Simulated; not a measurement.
Consider C in the diamond structure (space group Fd-3m, No. 227; a = 3.572 Å). Axes: x, y, z lie along the cube axes.

(Cell as relaxed with PBE.)

Levels (PAW): PBE (420 eV, scalar-relativistic without spin-orbit coupling); PBEsol (420 eV, without spin-orbit coupling).

Each level relaxes its own structure.

```csv
base,PBE,PBEsol
volume per atom,5.69 Å³,5.61 Å³
lattice parameter a,3.572 Å,3.554 Å
band gap,4.13 eV,4.03 eV
```

Modification: the cell is stretched by 5.58 % along y with no lateral relaxation; the atoms relax in the strained cell.

```tsv
quantity	PBE	PBEsol
shortest interatomic distance	1.576 Å	___
pressure (mean of the normal stresses, compression positive)	-21.11 GPa	___
```

Question: Given the PBE results, estimate those of PBEsol.

Answer: 
- shortest interatomic distance, PBEsol: 1.568 Å
- pressure (mean of the normal stresses, compression positive), PBEsol: -21.99 GPa

PBE's shortest interatomic distance lies 0.008 Å above PBEsol's (0.5 %); PBE's pressure lies 0.88 GPa above PBEsol's. Neither level is exact; PBEsol is the comparison here, not a measurement.

Whether these cells are dynamically stable was not tested.
